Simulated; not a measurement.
Migration barriers of interstitials in oxides: PBE bands (plane waves to 420 eV, PAW, climbing-image NEB) beside r2SCAN single points (500 eV) at the PBE geometries. Forward barriers of single hops from the lowest site run, static nuclei, no finite-size correction. The rows are a random draw from the bands that converged and passed our checks of state and shape. Saddle orders were checked for a part of the study's bands only and are not shown. Charge states are imposed. Spin-orbit coupling is left out.

```
Defect                                                        Route  Hop (Å), direction in the unit cell  End over start, densest mesh run (eV)                               Cell and PBE mesh  r2SCAN k-points  PBE (eV)  r2SCAN (eV)
------------------------------------------------  -----------------  -----------------------------------  -------------------------------------  ----------------------------------------------  ---------------  --------  -----------
interstitial N in rutile TiO2, charge -1           O moves farthest      1.60 along (-0.24, -0.24, 0.01)                                   0.00  72 sites, one k-point at (0.250, 0.250, 0.250)        same mesh      0.90   (withheld)
interstitial Cu in alpha cristobalite, charge +1  Cu moves farthest      1.40 along (0.03, -0.22, -0.11)                                   0.13                                     96 sites, Γ        same mesh      0.19         0.19
interstitial Na in monoclinic HfO2, charge +1     Na moves farthest       3.45 along (0.00, 0.42, -0.50)                                   0.00                                     96 sites, Γ        same mesh      2.75   (withheld)
interstitial O in corundum, charge 0               O moves farthest        1.68 along (0.20, 0.27, 0.09)                                   0.00                                    120 sites, Γ        same mesh      1.07         1.23
interstitial O in tetragonal SrTiO3, charge -2     O moves farthest     1.23 along (-0.10, -0.12, -0.11)                                   0.07  80 sites, one k-point at (0.250, 0.250, 0.250)        same mesh      0.66         0.68
interstitial F in rutile SnO2, charge -1           F moves farthest       2.97 along (0.44, -0.44, 0.00)                                   0.00  72 sites, one k-point at (0.250, 0.250, 0.250)        same mesh      1.53         1.28
interstitial Li in hexagonal La2O3, charge +1     Li moves farthest       3.41 along (0.32, -0.34, 0.41)                                   0.57                                     90 sites, Γ        same mesh      1.19         1.27
interstitial Li in alpha Ga2O3, charge +1         Li moves farthest       2.93 along (-0.33, 0.33, 0.02)                                   0.72                                    120 sites, Γ        same mesh      1.56         1.47
```

What belongs in the gaps?


- interstitial N in rutile TiO2, charge -1, r2SCAN (eV): 0.94
- interstitial Na in monoclinic HfO2, charge +1, r2SCAN (eV): 2.73
